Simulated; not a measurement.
The slab is C(111) 1x1 surface, 12 top atoms, 3 bilayers, bottom bilayer H-capped and fixed, every top atom capped by H; cell 7.5 x 8.7 Å; about 5 Å thick over the host's atoms, 36 atoms held. Calculation: PBE-D3(BJ) (plane waves to 420 eV, PAW). Sampling: 2x1x1 k points. The slab states are spin-polarised. Results hold for this slab, coverage and mesh. All energies are electronic energies at 0 K, without vibrations. Each state was relaxed from one prepared geometry.

End state of this step: two adsorbed atoms pair up and leave as H2 (to a C site 4.4 Å from the first). Atoms near the product:

```
atom    x (Å)  y (Å)   z (Å)
-----  ------  -----  ------
C(1)    1.256  2.177   6.723
H(15)   1.251  2.178   7.828
H(30)  -0.005  4.347   7.824
C(33)   3.775  2.177   6.723
H(46)   2.515  2.083  10.345
H(47)   3.780  2.178   7.828
H(62)   2.515  2.805  10.140
H(94)   5.035  4.347   7.824
```

**Question.** What energy does it take to move H2 into the gas, one a cell, with the surface relaxed behind it, and what are its closest contacts before it leaves?

**Answer.** 0.05 eV. Its closest contacts to the rest of the cell: H(62)...H(47) 2.71 Å, H(62)...H(15) 2.71 Å, H(46)...H(47) 2.82 Å.
